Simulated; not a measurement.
**What biaxial strain −3.00 %, plane normal [001], relaxed out of plane does to C**

Take C in the diamond structure (space group Fd-3m, No. 227; a = 3.554 Å) as the base. Axes: x, y, z lie along the cube axes.

It is then changed as follows: compressive biaxial strain of 3.00 % in the plane normal to [001], as in epitaxy on a mismatched substrate; the out-of-plane cell vector and the atoms relax.

Level of theory: PBEsol/PAW, no spin-orbit coupling. k-mesh 16×16×16 (Γ-centred); smearing 0.05 eV (Fermi–Dirac).

Volume per atom: 5.32 Å³ (base 5.61 Å³)
Space group: I4_1/amd (No. 141) (base Fd-3m (No. 227))
Shortest interatomic distance: 1.512 Å (base 1.539 Å)
Energy relative to the base (free energy F): +39 meV/atom
Pressure (mean of the normal stresses, compression positive): 26.23 GPa (base 0.00 GPa)
Band gap: 3.64 eV (base 4.03 eV)
Gap character: indirect, Γ → k = (3/8, 3/8, 0) in the run's primitive reciprocal basis
Electron mass: 1.6 mₑ along k, 0.29 mₑ across (off the special points) (base 1.6 mₑ along k, 0.29 mₑ across (off the special points))
Valence-band top at Γ (three highest levels, from the VBM): 0.00, 0.00, -0.64 eV (base 0.00, 0.00, 0.00 eV)
Valley order (the lowest conduction-band minima on the path, energy above the VBM, named in the base's zone): a point along [100], about 1.3 Å⁻¹ from Γ 3.64 eV; a point along [001], about 1.3 Å⁻¹ from Γ 4.58 eV (base a point along ⟨100⟩, about 1.3 Å⁻¹ from Γ 4.03 eV)
Out-of-plane strain: +0.80 %
Ratio −ε⊥/ε∥: 0.27
Mean in-plane stress (compression positive): +39.4 GPa

Final structure (turned so that z lies along the plane normal):

```yaml
crystal:
  lattice:
    - [2.43752, 0.00000, 0.00000]
    - [0.00000, 2.43752, 0.00000]
    - [1.21876, -1.21876, 1.79119]
  atoms:
    - { symbol: C, position: [0.00000, 0.00000, 0.00000] }
    - { symbol: C, position: [0.75000, 0.75000, 0.50000] }
```

Effective masses come from finite differences of ±0.01 Å⁻¹. Along k means along the line from Γ to the band edge. No phonon test of stability was made. k-point labels follow each cell's own Brillouin zone.
